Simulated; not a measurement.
# (GaSb)7/(InP)7 zinc blende (110) superlattice on GaSb (the substrate's cell is 0.3 % off cubic on its mesh, so the two in-plane strains differ)

A (110) superlattice of 7 layers of GaSb and 7 of InP (both in the zinc blende type), in-plane lattice that of GaSb; the cell holds Ga7Sb7In7P7; the substrate's cell, relaxed on its own mesh, departs from cubic by 0.3 %.

All values below come from PBE (plane waves to 420 eV, PAW). Spin–orbit coupling is left out; with elements this heavy it can move edges by tenths of an eV. Its k-point mesh 7×5×1, Fermi–Dirac width 0.01 eV.

* **period**: 29.79 Å
* **in-plane lattice vector**: 4.400 Å
* **strain of bulk InP held on this lattice, in plane and along the normal**: +4.41 and +4.06 %, then -2.27 %
* **PBE gap of the superlattice over the mesh and listed points off it**: under 0.05 eV

```
CELL_PARAMETERS angstrom
      4.39963     0.00000     0.00000
      0.00000     6.20110     0.00000
      0.00000     0.00000    29.79103
ATOMIC_POSITIONS crystal
  Ga 0.00000 0.97649 0.99805
  Sb 0.50000 0.22881 0.00184
  Ga 0.50000 0.47666 0.07537
  Sb 0.00000 0.72830 0.07324
  Ga 0.00000 0.97641 0.14770
  Sb 0.50000 0.22755 0.14877
  Ga 0.50000 0.47725 0.22218
  Sb 0.00000 0.72825 0.22218
  Ga 0.00000 0.97641 0.29666
  Sb 0.50000 0.22755 0.29559
  Ga 0.50000 0.47666 0.36899
  Sb 0.00000 0.72830 0.37112
  Ga 0.00000 0.97649 0.44631
  Sb 0.50000 0.22881 0.44251
  In 0.50000 0.52731 0.51600
  P  0.00000 0.76633 0.51407
  In 0.00000 0.02853 0.58334
  P  0.50000 0.26817 0.58458
  In 0.50000 0.52690 0.65342
  P  0.00000 0.76871 0.65263
  In 0.00000 0.02631 0.72218
  P  0.50000 0.26786 0.72218
  In 0.50000 0.52690 0.79094
  P  0.00000 0.76871 0.79173
  In 0.00000 0.02853 0.86102
  P  0.50000 0.26817 0.85978
  In 0.50000 0.52731 0.92836
  P  0.00000 0.76633 0.93029
```
